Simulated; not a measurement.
**C: response to strain**

Start from C in the diamond structure (space group Fd-3m, No. 227; a = 3.560 Å).

Strains are applied to the cell and any free atomic positions relax.

Computed with r2SCAN, PAW, 500 eV (no spin-orbit coupling).

Notes on the quantities. energy relative to the base: free energy F.

```json
[
 {"case": "base", "smallest direct gap": "5.90 eV", "band gap": "4.36 eV", "pressure": "0.01 GPa", "electron mass": "1.8 mₑ along k, 0.28 mₑ across (off the special points)", "energy relative to the base": "0 meV/atom"},
 {"case": "isotropic strain +0.50 %", "smallest direct gap": "5.85 eV", "band gap": "4.33 eV", "pressure": "-6.56 GPa", "electron mass": "1.7 mₑ along k, 0.28 mₑ across (off the special points)", "energy relative to the base": "+1.8 meV/atom"},
 {"case": "isotropic strain +1.00 %", "smallest direct gap": "5.81 eV", "band gap": "4.29 eV", "pressure": "-12.73 GPa", "electron mass": "1.4 mₑ along k, 0.28 mₑ across (off the special points)", "energy relative to the base": "+6.9 meV/atom"},
 {"case": "isotropic strain +1.50 %", "smallest direct gap": "5.77 eV", "band gap": "4.26 eV", "pressure": "-18.54 GPa", "electron mass": "1.5 mₑ along k, 0.28 mₑ across (off the special points)", "energy relative to the base": "+15 meV/atom"},
 {"case": "isotropic strain +2.00 %", "smallest direct gap": "5.73 eV", "band gap": "4.23 eV", "pressure": "-23.99 GPa", "electron mass": "1.5 mₑ along k, 0.28 mₑ across (off the special points)", "energy relative to the base": "+27 meV/atom"},
 {"case": "isotropic strain +2.50 %", "smallest direct gap": "5.69 eV", "band gap": "4.19 eV", "pressure": "-29.12 GPa", "electron mass": "1.5 mₑ along k, 0.28 mₑ across (off the special points)", "energy relative to the base": "+42 meV/atom"},
 {"case": "isotropic strain +3.00 %", "smallest direct gap": "5.64 eV", "band gap": "4.16 eV", "pressure": "-33.92 GPa", "electron mass": "1.5 mₑ along k, 0.28 mₑ across (off the special points)", "energy relative to the base": "+59 meV/atom"}
]
```

Effective masses come from finite differences of ±0.01 Å⁻¹. The uneven changes of the electron mass along k (1.4 to 1.8 mₑ) are numerical scatter, not a trend with strain. Along k means along the line from Γ to the band edge. No phonon test of stability was made.
